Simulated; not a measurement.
Defect migration in Ta3N5 (Cmcm): N vacancy, charge state +3. All values below come from PBE, PAW (plane waves to 420 eV).

96-site cell at the relaxed PBE lattice, the Γ point alone, smearing 0.01 eV, spin-restricted, no finite-size correction. Energies are static. Spin-orbit coupling is left out. The charge state is imposed; whether it is stable for some Fermi level was not computed. Forms of the defect that were not tried may lie lower.

Barriers: single points on a 2×2×2 k-point mesh shifted by half a step at the bands' geometries (they differ from the bands' own by up to 0.18 eV, and are uncertain by about as much).

A. one N atom jumps into the vacancy from a nearby N site; the atom moves 1.90 Å along (0.00, -0.07, -0.17) of the unit cell; the moving atom starts with neighbours 2 Ta at 1.93, Ta at 2.46 Å and ends with 2 Ta at 1.93, Ta at 2.46 Å; saddle order first order.
B. one N atom jumps into the vacancy from a nearby N site; the atom moves 2.47 Å along (0.00, 0.00, 0.24) of the unit cell; the moving atom starts with neighbours Ta at 1.96, Ta at 2.01, Ta at 2.20 Å and ends with Ta at 1.96, Ta at 2.01, Ta at 2.20 Å; saddle order inconclusive, on a symmetry element.
C. one N atom jumps into the vacancy from a nearby N site; the atom moves 2.49 Å along (-0.47, 0.10, 0.13) of the unit cell; the moving atom starts with neighbours Ta at 2.05, Ta at 2.14, Ta at 2.18, Ta at 2.21 Å and ends with Ta at 2.05, Ta at 2.14, Ta at 2.18, Ta at 2.21 Å; the start lies 0.71 eV above the lowest site run (Γ point alone); saddle order inconclusive, on a symmetry element.
D. one N atom jumps into the vacancy from a nearby N site; the atom moves 2.28 Å along (-0.44, 0.05, -0.14) of the unit cell; the moving atom starts with neighbours Ta at 2.04, Ta at 2.07, Ta at 2.25, Ta at 2.44 Å and ends with Ta at 2.03, Ta at 2.06, Ta at 2.19, Ta at 2.45 Å; the start lies 0.71 eV above the lowest site run (Γ point alone); saddle order first order.
E. one N atom jumps into the vacancy from a nearby N site; the atom moves 2.34 Å along (0.00, 0.22, -0.04) of the unit cell; from a vacant N site with 3 nearest neighbours to a vacant N site with 4 nearest neighbours; the moving atom starts with neighbours 4 N at 2.70; Ta at 2.10, 2 Ta at 2.14, Ta at 2.17 Å and ends with Ta at 2.00, Ta at 2.02, Ta at 2.04 Å; saddle order first order.

A band can be held on a symmetry element, so unchecked saddle points there may be too high.

Problem. Rank these by forward barrier (lowest first), as PBE, PAW gives it.

Solution. A (0.28 eV), D (0.77 eV), B (1.08 eV), C (1.40 eV), E (1.71 eV)
